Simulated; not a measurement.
## A computed series for CsPbCl3: response to strain

Base system: CsPbCl$_{3}$ in the cubic perovskite structure (space group Pm-3m, No. 221).

```cif
data_Cl3CsPb
_chemical_formula_sum 'Cs1 Pb1 Cl3'
_space_group_name_H-M_alt 'Pm-3m'
_space_group_IT_number 221
_space_group_name_Hall '-P 4 2 3'
_cell_length_a 5.73561
_cell_length_b 5.73561
_cell_length_c 5.73561
_cell_angle_alpha 90.000
_cell_angle_beta 90.000
_cell_angle_gamma 90.000
loop_
_atom_site_label
_atom_site_type_symbol
_atom_site_symmetry_multiplicity
_atom_site_Wyckoff_symbol
_atom_site_fract_x
_atom_site_fract_y
_atom_site_fract_z
_atom_site_occupancy
Cs1 Cs 1 a 0.00000 0.00000 0.00000 1
Pb1 Pb 1 b 0.50000 0.50000 0.50000 1
Cl1 Cl 3 c 0.00000 0.50000 0.50000 1
```

Strains are applied to the cell and any free atomic positions relax.

Calculations: Kohn–Sham DFT with the PBE functional, run with PAW and 420 eV plane waves, scalar-relativistic without spin-orbit coupling.

Notes on the quantities. energy relative to the base: free energy F.

```json
[
 {"isotropic strain (%)": "0", "energy relative to the base (meV/atom)": "0.0"},
 {"isotropic strain (%)": "0.6", "energy relative to the base (meV/atom)": "0.8"},
 {"isotropic strain (%)": "1.2", "energy relative to the base (meV/atom)": "3.2"},
 {"isotropic strain (%)": "1.8", "energy relative to the base (meV/atom)": "?"},
 {"isotropic strain (%)": "2.4", "energy relative to the base (meV/atom)": "12.2"},
 {"isotropic strain (%)": "3", "energy relative to the base (meV/atom)": "18.7"}
]
```

Fit ΔE = Aε² + Bε³ (ε in %) to the rows shown and predict the withheld row.

Least squares on the printed values gives A = 2.29 and B = -0.072 meV/atom (largest residual 0.0 meV/atom); this predicts 7.0 meV/atom, and the run gives 7.0 meV/atom, in agreement.

Whether these cells are dynamically stable was not tested. Many cubic perovskites are stable only at high temperature; tilts and polar distortions were not tested. This is not the structure that CsPbCl3 has at room temperature and ambient pressure.
